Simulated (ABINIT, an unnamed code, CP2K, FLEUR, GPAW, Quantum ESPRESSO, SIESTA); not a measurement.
AlN (P6_3mc, 4 atoms in the cell) computed with different codes at matched settings

Self-consistent single point, at a second geometry (lattice scaled by 0.98). First geometry:

```yaml
crystal:
  lattice:
    - [3.12859, 0.00000, 0.00000]
    - [-1.56429, 2.70944, 0.00000]
    - [0.00000, 0.00000, 5.01696]
  atoms:
    - { symbol: Al, position: [0.66667, 0.33333, 0.49929] }
    - { symbol: Al, position: [0.33333, 0.66667, 0.99929] }
    - { symbol: N, position: [0.66667, 0.33333, 0.88071] }
    - { symbol: N, position: [0.33333, 0.66667, 0.38071] }
```

Shared settings, as the unnamed code writes them: kpoints.mp_grid.grid = 10 10 6; scf.occupations.method = fermi_dirac; scf.occupations.width = 0.02 eV. Potentials and cutoffs stand in the table.

```
code                                                                                                                                model  ΔF from the first geometry (meV/atom)  pressure (GPa)  largest force (eV/Å)  gap on the mesh (eV)           cutoff
----------------  -----------------------------------------------------------------------------------------------------------------------  -------------------------------------  --------------  --------------------  --------------------  ---------------
FLEUR                                                                        PBE, all-electron FLAPW (FLEUR), scalar-relativistic valence                                   28.7               –                     –                 4.604  Kmax 4.6 1/bohr
GPAW                                                                                         PBE, GPAW PAW datasets PBE (gpaw-data 1.0.1)                                   32.0               –                 0.027                 4.605           950 eV
Quantum ESPRESSO                                                          PBE, PseudoDojo standard norm-conserving (PBE) pseudopotentials                                   24.2           13.12                 0.026                 4.592            85 Ry
ABINIT                                                                                                        PBE, PAW (JTH v2.0 PBE PAW)                                   27.8           14.11                 0.024                 4.572            26 Ha
CP2K                                                              PBE, GPW, DZVP-MOLOPT-SR-GTH basis, GTH-PBE potentials (GTH_POTENTIALS)                                   22.6           12.60                     –                 4.726      grid 400 Ry
unnamed                                                                                                            PBE, default PAW files                                   25.6           13.00                 0.028                 4.583           420 eV
SIESTA            GGA PBE, numerical atomic orbitals TZP, PseudoDojo PBE standard norm-conserving potentials (rewritten from UPF to PSML)                                   28.8           14.46                 0.007                 4.744      grid 300 Ry
```

For the unnamed code (by 0.5 GPa) the energy change implies a higher mean pressure, against the two pressures, than for the other programs: a sign of finite-basis (Pulay) stress.

A dash marks a value that a program does not give, or that is left out as unsure.

Gaps are read on the mesh.

The spread over the programs that give each value: ΔF from the first geometry within 9.4 meV/atom; pressure within 1.86 GPa; largest force within 0.021 eV/Å; gap on the mesh within 0.172 eV.

CP2K and SIESTA use small atom-centred bases, whose incompleteness enters pressures, forces and empty levels differently from a plane-wave cutoff. FLEUR treats all electrons, but the usual bases taken here (sphere radii, linearisation, local orbitals, empty states) were not tested for convergence, so the values are no reference for the others. The unnamed code's pressure is given at a fixed set of plane waves, as the other plane-wave codes print theirs; with its correction for the finite basis it is 13.51 GPa (the shift of 0.51 GPa shows how far the cutoff is from converged). The pressure of GPAW is left out: its cutoff lies under the one at which its stress was checked. In the pressure, SIESTA (by 1.34) lies more than 1 GPa from the median of the plane-wave programs. In the gap, CP2K (by 0.139) and SIESTA (by 0.156) lie more than 0.12 eV from the median of the plane-wave programs.

The starting cell comes from a database of computed structures (which also holds hypothetical and non-ambient phases and stackings), without a prior relaxation at this level. For this run, on top of that: lattice scaled by 0.98.

Keys are those of the unnamed code.
